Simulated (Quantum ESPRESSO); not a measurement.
## Worked example: self-consistent single point of YbH₂ (Fm-3m, 3 atoms in the cell) in Quantum ESPRESSO

Method: LDA (PZ), SSSP 1.1.2 efficiency (PBE) pseudopotentials (plane waves; Quantum ESPRESSO).

The input file:

```fortran
&control
   calculation = 'scf',
   prefix = 'ybh2',
   outdir = './tmp/',
   pseudo_dir = './',
   tprnfor = .true.,
   tstress = .true.,
/
&system
   ibrav = 2,
   A = 5.4008500000,
   nat = 3,
   ntyp = 2,
   ecutwfc = 55,
   ecutrho = 440,
   occupations = 'smearing',
   smearing = 'fermi-dirac',
   degauss = 0.0036749,
   input_dft = 'pz',
/
&electrons
   conv_thr = 1.0d-10,
   mixing_beta = 0.7,
/
ATOMIC_SPECIES
Yb   173.0540  Yb.GGA-PBE-paw-v1.0.UPF
H      1.0080  H.pbe-rrkjus_psl.1.0.0.UPF
ATOMIC_POSITIONS crystal
Yb    0.0000000000    0.0000000000    0.0000000000
H     0.7500000000    0.7500000000    0.7500000000
H     0.2500000000    0.2500000000    0.2500000000
K_POINTS automatic
9 9 9  0 0 0
```

Log, with long lists cut:

```
     G-vector sticks info
     --------------------
     sticks:   dense  smooth     PW     G-vecs:    dense   smooth      PW
     Sum        1573     793    241                41391    14649    2445

     bravais-lattice index     =            2
     lattice parameter (alat)  =      10.2061  a.u.
     unit-cell volume          =     265.7804 (a.u.)^3
     number of atoms/cell      =            3
     number of atomic types    =            2
     number of electrons       =        26.00
     number of Kohn-Sham states=           17
     kinetic-energy cutoff     =      55.0000  Ry
     charge density cutoff     =     440.0000  Ry
     scf convergence threshold =      1.0E-10
     mixing beta               =       0.7000
     number of iterations used =            8  plain     mixing
     Exchange-correlation= PZ
                           (   1   1   0   0   0   0   0)

     crystal axes: (cart. coord. in units of alat)
               a(1) = (  -0.500000   0.000000   0.500000 )
               a(2) = (   0.000000   0.500000   0.500000 )
               a(3) = (  -0.500000   0.500000   0.000000 )

     reciprocal axes: (cart. coord. in units 2 pi/alat)
               b(1) = ( -1.000000 -1.000000  1.000000 )
               b(2) = (  1.000000  1.000000  1.000000 )
               b(3) = ( -1.000000  1.000000 -1.000000 )

     ./Yb.GGA-PBE-paw-v1.0.UPF
     Pseudo is Projector augmented-wave + core cor, Zval = 24.0
     Shape of augmentation charge: BESSEL
     Using radial grid of 1117 points,  8 beta functions with:
     Q(r) pseudized with 0 coefficients

     ./H.pbe-rrkjus_psl.1.0.0.UPF
     Pseudo is Ultrasoft, Zval =  1.0
     Using radial grid of  929 points,  2 beta functions with:
     Q(r) pseudized with 0 coefficients

     atomic species   valence    mass     pseudopotential
     Yb               24.00   173.05400     Yb( 1.00)
     H                 1.00     1.00800     H ( 1.00)

     48 Sym. Ops., with inversion, found

   Cartesian axes

     site n.     atom                  positions (alat units)
         1        Yb     tau(   1) = (   0.0000000   0.0000000   0.0000000  )
         2        H      tau(   2) = (  -0.7500000   0.7500000   0.7500000  )
         3        H      tau(   3) = (  -0.2500000   0.2500000   0.2500000  )

     number of k points=    35  Fermi-Dirac smearing, width (Ry)=  0.0037
                       cart. coord. in units 2pi/alat
        k(    1) = (   0.0000000   0.0000000   0.0000000), wk =   0.0027435
        k(    2) = (  -0.1111111   0.1111111  -0.1111111), wk =   0.0219479
        k(    3) = (  -0.2222222   0.2222222  -0.2222222), wk =   0.0219479
   [... 32 lines left out ...]

     Dense  grid:    41391 G-vectors     FFT dimensions: (  50,  50,  50)

     Smooth grid:    14649 G-vectors     FFT dimensions: (  36,  36,  36)

     Initial potential from superposition of free atoms

     starting charge      25.9960, renormalised to      26.0000

     Self-consistent Calculation

     iteration #  1     ecut=    55.00 Ry     beta= 0.70
     Davidson diagonalization with overlap
     ethr =  1.00E-02,  avg # of iterations =  2.1

     total energy              =    -996.08676203 Ry
     estimated scf accuracy    <       0.35604190 Ry

     iteration #  2     ecut=    55.00 Ry     beta= 0.70
     Davidson diagonalization with overlap
     ethr =  1.37E-03,  avg # of iterations =  7.7

     total energy              =    -991.66313344 Ry
     estimated scf accuracy    <      44.95125819 Ry

     iteration #  3     ecut=    55.00 Ry     beta= 0.70
     Davidson diagonalization with overlap
     ethr =  1.37E-03,  avg # of iterations =  5.0

     total energy              =    -996.48747549 Ry
     estimated scf accuracy    <       0.17001144 Ry

   [... 24 blocks of this kind left out ...]

     iteration # 28     ecut=    55.00 Ry     beta= 0.70
     Davidson diagonalization with overlap
     ethr =  4.21E-11,  avg # of iterations =  1.5

     total energy              =    -996.45216468 Ry
     estimated scf accuracy    <          1.2E-10 Ry

     iteration # 29     ecut=    55.00 Ry     beta= 0.70
     Davidson diagonalization with overlap
     ethr =  4.74E-13,  avg # of iterations =  4.7

     End of self-consistent calculation

          k = 0.0000 0.0000 0.0000 (  1837 PWs)   bands (ev):

   -41.6580 -13.7828 -13.7828 -13.7828   2.4477   8.5482   9.6832   9.6832
     9.6832   9.7839   9.7839   9.7839  10.9853  12.4363  12.4363  12.4363
    14.8941

          k =-0.1111 0.1111-0.1111 (  1847 PWs)   bands (ev):

   -41.6567 -13.8176 -13.7872 -13.7872   2.6831   8.2938   9.6771   9.6890
     9.6890   9.7693   9.7693   9.7843  10.4079  12.5709  12.5709  13.5187
    14.7399

   [... 33 blocks of this kind left out ...]

     the Fermi energy is    10.0034 ev

!    total energy              =    -996.45216468 Ry
     estimated scf accuracy    <          6.6E-11 Ry
     smearing contrib. (-TS)   =      -0.00224386 Ry
     internal energy E=F+TS    =    -996.44992082 Ry

     The total energy is F=E-TS. E is the sum of the following terms:
     one-electron contribution =    -397.58623848 Ry
     hartree contribution      =     175.42537419 Ry
     xc contribution           =     -39.03451503 Ry
     ewald contribution        =    -267.40951849 Ry
     one-center paw contrib.   =    -467.84502301 Ry

     convergence has been achieved in  29 iterations

     Forces acting on atoms (cartesian axes, Ry/au):

     atom    1 type  1   force =    -0.00000000    0.00000000    0.00000000
   [... zero for the other atoms too ...]

     Total force =     0.000000     Total SCF correction =     0.000000

          total   stress  (Ry/bohr**3)                   (kbar)     P=      -90.45
  -0.00061485  -0.00000000  -0.00000000          -90.45       -0.00       -0.00
  -0.00000000  -0.00061485   0.00000000           -0.00      -90.45        0.00
  -0.00000000   0.00000000  -0.00061485           -0.00        0.00      -90.45

   JOB DONE.
```

The run converged in 29 iterations.

The starting cell comes from a database of computed structures (which also holds hypothetical and non-ambient phases and stackings), without a prior relaxation at this level. Spin polarisation is off. With a pressure of about -9 GPa the cell is away from its equilibrium volume at this level.

Cost on one core of a shared machine: roughly 90 s.
